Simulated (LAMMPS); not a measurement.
MD of CdTe (zinc blende) at zero pressure over temperature, 216 atoms; each row names its start.

Computed with classical MD, pair style bop, file CdZnTe_v2.bop.table, run in LAMMPS.

| T (K), start | state | volume | enthalpy | first peak of g(r), Cd-Te | coordination number of Cd by Te |
|---|---|---|---|---|---|
| 100, crystal | crystal; no diffusion seen in 15 ps | 34.177 ± 0.001 Å³/atom | -2.1231 ± 0.0001 eV/atom | 2.81 Å, height 24.2 | 4.00 (counted to 3.82 Å) |
| 200, crystal | crystal; no diffusion seen in 15 ps | 34.272 ± 0.003 Å³/atom | -2.0969 ± 0.0002 eV/atom | 2.81 Å, height 17.7 | 4.00 (counted to 3.86 Å) |
| 300, crystal | crystal; no diffusion seen in 15 ps | 34.347 ± 0.003 Å³/atom | -2.0711 ± 0.0001 eV/atom | 2.81 Å, height 14.8 | 4.00 (counted to 3.86 Å) |
| 610, crystal | crystal; no diffusion seen in 15 ps | 34.614 ± 0.006 Å³/atom | -1.9898 ± 0.0002 eV/atom | 2.82 Å, height 10.8 | 4.00 (counted to 3.98 Å) |
| 810, crystal | crystal; no diffusion seen in 15 ps | 34.806 ± 0.007 Å³/atom | -1.937 ± 0.001 eV/atom | 2.82 Å, height 9.2 | 4.00 (counted to 4.02 Å) |
| 1010, crystal | crystal; no diffusion seen in 15 ps | 34.984 ± 0.009 Å³/atom | -1.883 ± 0.001 eV/atom | 2.81 Å, height 8.0 | 4.00 (counted to 3.98 Å) |
| 1220, crystal | crystal; no diffusion seen in 15 ps | 35.16 ± 0.03 Å³/atom | -1.824 ± 0.001 eV/atom | 2.82 Å, height 7.6 | 4.00 (counted to 3.94 Å) |
| 1420, crystal | crystal; no diffusion seen in 15 ps | 35.36 ± 0.02 Å³/atom | -1.7670 ± 0.0004 eV/atom | 2.82 Å, height 7.0 | 4.00 (counted to 3.90 Å) |
| 1620, crystal | crystal; no diffusion seen in 15 ps | 35.61 ± 0.03 Å³/atom | -1.708 ± 0.001 eV/atom | 2.84 Å, height 6.5 | 4.00 (counted to 4.02 Å) |
| 740, melt | slow or partial motion within 30 ps, no clear phase | 32.98 ± 0.05 Å³/atom | -1.696 ± 0.006 eV/atom | 2.90 Å, height 6.1 | 3.56 (counted to 3.46 Å) |
| 940, melt | slow or partial motion within 30 ps, no clear phase | 33.38 ± 0.07 Å³/atom | -1.617 ± 0.007 eV/atom | 2.90 Å, height 5.9 | 3.74 (counted to 3.50 Å) |
| 1080, melt | liquid | 34.2 ± 0.2 Å³/atom | -1.539 ± 0.003 eV/atom | 2.90 Å, height 5.1 | 3.63 (counted to 3.54 Å) |
| 1220, melt | liquid | 34.5 ± 0.1 Å³/atom | -1.469 ± 0.003 eV/atom | 2.91 Å, height 4.5 | 3.72 (counted to 3.66 Å) |
| 1350, melt | liquid | 35.3 ± 0.3 Å³/atom | -1.412 ± 0.003 eV/atom | 2.95 Å, height 4.1 | 3.65 (counted to 3.66 Å) |
| 1890, melt | liquid | 41.2 ± 0.2 Å³/atom | -1.177 ± 0.003 eV/atom | 2.97 Å, height 3.6 | 3.78 (counted to 3.98 Å) |

Caution (rows 610, crystal; 810, crystal; 1010, crystal; 1220, crystal; 1420, crystal; 1620, crystal; 1080, melt; 1220, melt; 1350, melt; 1890, melt): a run this short can hold a crystal over, or a liquid under, the potential's own melting point, which these runs don't give.

Caution (rows 740, melt; 940, melt): enthalpy drifts during the constant-pressure average: a transition or slow ageing; fluctuation values are void.

Caution (rows 1080, melt; 1220, melt; 1350, melt; 1890, melt): the real compound melts congruently only under the pressure of its own vapour and loses its more volatile element when open.

From the crystal rows between 100 and 300 K, estimate the mean linear expansion coefficient and the heat capacity. The slope of ln V over three gives 8.3 × 10^-6 /K, and dH/dT = 3.0 kB/atom. Nuclei are classical here, so the heat capacity stays near 3 kB/atom, where a real crystal's falls off below its Debye temperature.

States go by the mean squared displacement: a species diffuses where it passes 1.5 Å², still rises and gives D over 1e-6 cm²/s; a crystal has left its structure where atoms lie 0.35 Å off their sites on average or a cubic box changes its shape by 3 %, or the axial ratios of another lie 8 % off the starting cell's, which the potential's own relaxation can also do.

The ± values are statistical; the model's systematic error is not in them.
